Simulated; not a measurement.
What H interstitial (started 2.31 Å from the nearest host atom), symmetric start does to GaAs

Base system: a 24-atom supercell of GaAs in the zinc blende structure (space group F-43m, No. 216; a = 5.6594 Å) at its relaxed geometry.

Now apply this change: a neutral H interstitial (started 2.31 Å from the nearest host atom), symmetric start, atoms relaxed at fixed cell.

Method: PBEsol/PAW, spin-orbit coupling left out, earlier PAW set. Γ-centred 4×3×4 mesh, Fermi–Dirac width 0.01 eV.

| quantity | base | changed | shift |
|---|---|---|---|
| pressure | 0.0 GPa | 0.4 GPa | +0.4 GPa |
| gap of the supercell | 0.42 eV | zero | – |
| total moment of the cell | – | 0.1 μB | – |
| largest displacement of a host atom from its site in the perfect cell | – | 0.05 Å | – |

In so small a cell the defect repeats every few ångströms: this is an ordered compound, not a dilute defect. A case with no gap was solved on a k-mesh chosen for an insulator, which is coarse for it. The defect started on the symmetric site and kept its symmetry, so it may sit on a saddle. Seeded moments were not kept for H interstitial (started 2.31 Å from the nearest host atom). The defect cell is spin-polarised and ends with 0.1 μB, a small moment that so coarse a mesh doesn't settle.
